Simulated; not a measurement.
Cell and atoms of molten W$_{30}$N$_{20}$: The frame is taken from the liquid, at a set temperature of 3300 K (mean kinetic temperature of the stretch 3510 K), run with the CHGNet potential and a short-range wall. N atoms were pushed apart under 1.9 Å during the dynamics, to hinder bonds among them. The volume is set by the preparation, not predicted. It is a model cell: composition and starting density were chosen by hand, and all elements were melted together. Formal charges leave 120 electrons over. Levels lie close to the Fermi energy in this frame, and no moments were tried. The stretch lasted under a few ps.

```xyz
50
Lattice="8.8108 0.0000 0.0000 0.0000 8.8108 0.0000 0.0000 0.0000 8.8108" Properties=species:S:1:pos:R:3 pbc="T T T"
W      7.8841     0.2673     1.5683
W      0.3936     4.2918     5.3637
W      4.6324     5.8783     2.5620
W      1.8881     4.5891     2.6072
W      8.0340     4.0375     8.0515
W      5.0137     4.1599     8.0092
W      8.5708     8.0414     5.0857
W      6.3168     3.0382     5.6632
W      0.0283     2.2213     3.2923
W      2.1035     3.7711     7.2757
W      5.3660     8.5914     8.5099
W      7.8204     0.1244     7.9095
W      6.9257     6.4957     6.9103
W      5.1784     5.3688     5.3837
W      5.0493     8.0644     2.2619
W      3.6350     2.4326     1.3212
W      0.3852     2.0120     6.2722
W      6.9892     6.1116     2.8726
W      6.5406     1.1004     4.1709
W      3.4960     6.4677     7.4241
W      6.9201     3.5849     1.3332
W      3.9214     2.9401     4.1172
W      0.8058     2.5574     0.5456
W      4.3726     1.6848     6.6758
W      1.7537     8.6093     6.7164
W      2.1397     0.6367     4.1650
W      2.2905     7.8042     0.6460
W      4.2686     7.8656     5.7300
W      8.7218     6.5222     0.3016
W      2.3884     6.8325     4.5128
N      4.6577     4.0944     1.0025
N      4.2172     6.9545     0.7829
N      0.9992     0.4061     0.2453
N      6.9442     2.0975     2.6395
N      3.7350     8.2533     3.6038
N      6.2956     8.3518     5.3805
N      7.4052     5.0338     4.9727
N      7.8538     2.9508     4.6480
N      0.2382     7.5219     7.1634
N      0.5646     6.5675     4.3142
N      7.5823     2.1130     7.2493
N      2.1664     1.7467     7.2317
N      1.9549     3.1627     4.0952
N      4.9618     1.4405     2.9485
N      0.8718     5.2358     8.1011
N      0.0611     5.6885     2.0372
N      2.2035     3.9633     0.8638
N      3.5721     5.3836     4.1697
N      0.8515     0.0363     3.2170
N      3.5285     8.8039     7.6582
```

Level of theory: PBE, scalar-relativistic without spin-orbit coupling (plane waves to 420 eV, PAW). Sampling: one k-point at (1/4, 1/4, 1/4); Fermi-Dirac width 0.1 eV; no spin polarisation. One k-point is coarse where levels lie close to the Fermi energy, as here: forces can move by some tenths of an eV/Å on a denser mesh.

Problem. What static pressure (without the ions' kinetic part) does the frame have on this sampling and cutoff?

Solution. 6.15 GPa

Problem. List the forces that the calculation returns.

Solution. 
```
atom     Fx     Fy     Fz
----  -----  -----  -----
W1     0.78  -0.41   2.05
W2     0.72   3.66  -3.36
W3    -3.11  -8.71  -3.13
W4    -1.82   0.38   1.21
W5    -0.56   0.21  -3.41
W6     0.37   0.16  -3.06
W7    -2.39   0.92  -0.18
W8    -1.52   3.49   4.56
W9     5.28  -0.22  -2.61
W10    1.26   2.02   2.20
W11   -0.88  -1.14  -0.23
W12   -0.53   2.59  -1.08
W13   -0.60   1.68  -0.16
W14    0.39  -2.08  -1.45
W15    2.85   7.60  -0.96
W16    1.13  -0.58   1.36
W17   -0.60  -0.90  -1.62
W18    4.12  -0.47   1.63
W19   -3.19  -2.74   0.93
W20    0.44  -2.95   4.06
W21   -1.20   1.47   2.74
W22    1.87  -1.00  -0.73
W23    1.11  -4.14   1.72
W24   -2.19   1.08   1.39
W25    1.14   1.42   1.83
W26    5.81   2.27   2.77
W27    0.93   0.52   0.15
W28    5.66   5.11  -1.11
W29   -1.09  -0.41   1.01
W30   -0.30  -1.14  -0.16
N31    1.67   0.36   2.53
N32   -0.16   0.03  -1.40
N33   -1.20   1.82   1.08
N34    1.63   0.65  -5.11
N35   -2.47  -0.04   2.42
N36    1.47  -1.14   0.24
N37   -3.80   3.20   0.88
N38    1.93  -1.45   0.68
N39   -2.46  -1.57  -1.44
N40   -1.42  -1.98   0.56
N41   -1.53  -0.68   1.00
N42    0.15   1.75  -0.90
N43   -1.35   0.07   0.17
N44   -3.90   1.40   0.16
N45    1.19  -1.21  -1.33
N46    0.39  -1.07   0.17
N47    0.01  -1.66  -1.29
N48    0.44  -3.49  -1.10
N49   -6.18  -0.28  -4.19
N50    1.68  -2.41   0.51
```
(forces in eV/Å)
